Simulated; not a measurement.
**NH3 on the 1x1 (100) surface of monoclinic ZrO2 (cut with top plane 2 O), one in a 1x1 cell, started at the site 'hollow O-O-O'**

Host crystal: monoclinic ZrO2, with a band gap (PBE, scalar-relativistic without spin-orbit coupling).

Method: PBE (plane waves to 420 eV, PAW).

Model: 28-atom slab, 9.4 Å thick at the start under the adsorbate (thin: gaps and levels are the slab's own), 4x4x1 mesh, Fermi-Dirac 0.01 eV, dipole correction, 12 atoms held, the rest relaxed; no symmetry held; no spin, no spin-orbit, no U, no dispersion correction. At the end it is bonded to Zr. In PBE it is, or lies within 0.03 eV of, the lowest of the starts that converged.

| Quantity | Value |
|---|---|
| adsorption energy against NH3(g) | -1.24 eV |
| gap of the slab on its k-mesh | 3.52 eV |
| highest filled level below the top vacuum level | 5.25 eV |
| change of the step from the bottom to the top vacuum level, against the clean slab | -2.00 eV |
| energy released by relaxation | 0.86 eV |
| height of the binding atom over the mean of the host atoms within 0.3 Å of the top one | 0.890 Å |
| nearest host atoms of the binding atom | Zr at 2.39 Å, O at 2.87 Å, O at 2.95 Å |
| largest move of a host atom | 0.23 Å |
| caution | the clean host was not checked against rearrangement in a larger or rattled cell |
| note | in the relaxation the adsorbate left its starting site by 1.0 Å |
| cost | roughly 25 core-minutes |

A negative adsorption energy means that the adsorbate is more stable on the surface than in its reference.
